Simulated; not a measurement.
Interstitial F in rutile GeO2, relaxed from 2 sites or starts (void with 4O nearest, no. 2; void with 4O nearest, no. 1); at each charge the lowest end counts.

These are PBE, PAW (plane waves to 420 eV) values and carry that method's errors. Set-up: 72-site cell; 2×2×2 shifted k-points; charged states image-corrected; energies good to tenths of an eV; flagged in the runs: for some of the defects a host whose relaxation on this sampling wasn't shown to rest, a strain field that reaches the edge of the cell.

```csv
charge,neighbours at the lowest end (Å),"corrected energy + q E_VBM, against the first (eV)"
0,"Ge 1.85, O 1.91, O 2.12",0.00
−1,"Ge 1.93, O 2.14, O 2.15, O 2.21, Ge 2.27, O 2.28",0.75
```

Charges from +1 to −1 were run. The charge +1 is left out of the table: its level (+1/0) comes within 0.1 eV of the valence-band maximum, too close to say whether +1 is ever stable. The lines E(q) + q E_F give the stable charge, which, between the two charges listed, changes at (0/−1), 0.75 eV above the valence-band maximum.
